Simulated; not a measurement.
A 48-atom cell of (Hf,Zr)SiO4 started in the zircon structure, site fractions Hf 0.125, Zr 0.875, short-range order -0.14 among the nearest mixed sites of the first mixed sublattice (0 is random, a negative value favours unlike neighbours), space group I-42m at the end, an ordered arrangement that its symmetry holds. The mixed sublattice has 8 sites.

The mixing enthalpy is taken against the end members in the zircon type (which need not be the stable form of every end member), relaxed in the same 48-atom cell and mesh; all energies below are per 48-atom cell.

Values marked by level come from PBE (plane waves to 420 eV, PAW); PBE with spin-orbit coupling (plane waves to 420 eV, PAW). Geometries and values that name no level are of the first. Values not marked SOC have no spin–orbit coupling; PBE gaps are too small against experiment. Its k-point mesh 4×3×3, Fermi–Dirac width 0.01 eV.

```
cell         energy at zero smearing (eV)
-----------  ----------------------------
HfO4Si                        -149086.991
ZrO4Si                         -56785.760
HfZr7O32Si8                    -68323.412
```

Problem. Work out the mixing enthalpy per mixed site and the interaction parameter Ω of a regular solution.

Solution. With x = 7/8 of the second end member, ΔH = [-68323.412 − 1/8 × (-149086.991) − 7/8 × (-56785.760)] / 8 = 0.2 meV against the separate end members. Ω = ΔH / x(1 − x) = 2 meV. Both are about as small as the rounding and convergence of the total energies, so they show only that the mixing enthalpy of this arrangement is close to zero, not its exact size or sign.
